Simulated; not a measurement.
DFT, PBE, plane waves, the program's default PAW files: fluorite CoSi2, atoms displaced (Co4Si8), 12 atoms. Basis and mesh were picked for this test and aren't claimed converged.

* **cell**: 5.37, 5.37, 5.37 Å; 90, 90, 90°
* **distance to the nearest atom**: 2.17 to 2.30 Å
* **task**: single point
* **k mesh**: 6×6×6
* **hamiltonian.xc**: pbe
* **kind of files**: paw
* **scf.occupations.method**: fermi_dirac
* **scf.occupations.width**: 0.1 eV
* **output.forces**: true
* **memory maximum (--max-ram)**: 200GiB
* **accuracy**: medium (default)
* **basis.precision**: auto (default)
* **basis.xc_grid**: 2 (default)
* **scf.eigensolver.kind**: auto (default)
* **scf.convergence.dr2_threshold**: 1.54422e-07 (default)
* **scf.lower_state_search**: light (default)
* **k-points after symmetry**: 112
* **bands at the start**: 62
* **electrons**: 100
* **plane waves at Γ**: 2969
* **cutoff (eV)**: 420
* **FFT grid**: 36×36×36
* **symmetry operations**: 1

Machine: one whole node, Arm Neoverse V2, 96 cores on 1 socket, no SMT, 1 L3 cache group.

Each time is the median wall time of two to five repeats, run one at a time on the otherwise empty machine; start-up is included. Unless noted, each process is bound to its own block of adjacent cores. The build: release build for Arm (Neoverse V2), one process with threads; another build can shift the numbers. Scratch files lie in a memory file system.

All on 32 threads. Base settings, kept where nothing else is said: scf.mixing.algorithm = auto (default), scf.mixing.preconditioner = auto (default) (scf.mixing.ndim, scf.mixing.beta not set). The candidates, on 32 cores each, agree within 1.0 meV/atom in energy, 10 meV/Å in forces (largest component):
A. scf.mixing.algorithm = msr1
B. scf.mixing.ndim = 4
C. scf.mixing.algorithm = broyden, scf.mixing.beta = 1
D. scf.mixing.algorithm = broyden, scf.mixing.beta = 0.7
E. scf.mixing.preconditioner = kerker
F. the base settings

Problem. Pick the fastest of these ways to run it.

Solution. B and F, at 3.5 s, level within 8 % or the scatter of repeats. At the other end C takes 1.3× as long.

| candidate | wall time | repeats | SCF iterations |
|---|---|---|---|
| B | 3.5 s | 3 runs within 1 % | 9 |
| F | 3.5 s | 3 runs within 1 % | 9 |
| D | 4.6 s | 3 runs within 1 % | 12 |
| E | 4.6 s | 3 runs within 1 % | 14 |
| A | 4.7 s | 3 runs within 1 % | 14 |
| C | 4.7 s | 3 runs within 1 % | 13 |

From the slowest to the fastest: The largest move is in band solves (diag): 3.7 s to 2.7 s. The band solves carry the change: the iterations make 157471 against 114385 applications of H to a band, at 0.024 against 0.024 ms of diag time each. What the program resolved moves too: family of the mixer from Broyden to MSR1. That alone doesn't explain the gain: with MSR1 (A) or Kerker (E) set by hand the run takes 14 iterations, against 9 on the base settings, and is about as slow as with Broyden. In the fastest run the program took: scf.mixing.algorithm MSR1, scf.mixing.preconditioner Kerker, scf.eigensolver.kind band_cg, --slots 32, --kpoint-pools 1.

Keys are those of the program.
